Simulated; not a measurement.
Consider a (001) superlattice of 6 layers of SrS and 6 of AgBr (both in the rock salt type), in-plane lattice that of SrS; the cell holds Sr6S6Ag6Br6.

These are PBE (plane waves to 420 eV, PAW) values and carry that method's errors. Scalar-relativistic, without spin–orbit coupling; PBE gaps are too small against experiment. Its k-point mesh 6×6×1, Fermi–Dirac width 0.01 eV.

Predict its period and gap.


- period: 34.93 Å
- in-plane lattice vector: 4.283 Å
- strain of bulk AgBr held on this lattice, in plane and along the normal: +3.71 %, then -3.76 %
- PBE gap of the superlattice over the mesh and listed points off it: 1.13 eV
- band offsets: not given, since the middle of a layer isn't like its bulk (the averaged potential bends, or planes rumple or pair)
